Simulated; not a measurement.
Consider ZrO₂ (space group P4_2/nmc, No. 137; a = 3.621 Å, c = 5.283 Å). Axes: x, y, z lie along a, b, c of the conventional cell.

Structures relaxed with plane-wave PAW DFT at the PBE level (unnamed code 420 eV), spin-orbit coupling left out.

Base:

Simulated powder pattern, Cu Kα1, λ = 1.54056 Å (kinematic, ideal powder, no thermal factors, no anomalous dispersion; the 14 strongest lines at most, above 2 %, up to 2θ = 90°):

```tsv
2θ (°)	I/Imax (%)	hkl
29.89	100	(101)
33.91	9.4	(002)
35.02	13	(110)
49.54	37	(112)
50.36	20	(200)
58.21	15	(103)
59.67	27	(211)
62.10	7.5	(202)
73.98	5.7	(220)
80.51	12	(213)
81.78	5.6	(301)
82.03	5.2	(114)
83.92	3.5	(222)
84.55	3.0	(310)
```

Perturbation: uniaxial stress, 5 GPa compression along x, with the cell and atoms free to relax against it.

Problem. How do the reflections move or split?

Solution. 
Simulated powder pattern, Cu Kα1, λ = 1.54056 Å (kinematic, ideal powder, no thermal factors, no anomalous dispersion; the 14 strongest lines at most, above 2 %, up to 2θ = 90°):

```csv
2θ (°),I/Imax (%),hkl
29.55,100,(011)
30.37,94,(101)
33.81,18,(002)
35.19,26,(110)
49.56,20,(020)
49.60,72,(112)
51.66,18,(200)
57.88,15,(013)
58.36,14,(103)
59.24,27,(121)
60.65,25,(211)
74.40,11,(220)
80.03,11,(123)
81.26,11,(213)
```

The indices refer to the base's conventional cell; one index is shown for lines that coincide. The space group is now Pmmn (No. 59).

Load acts through the strain it causes; cell and atoms are relaxed under it. Beyond what the load breaks, stability against distortions was not tested. This is not the structure that ZrO2 has at room temperature and ambient pressure.
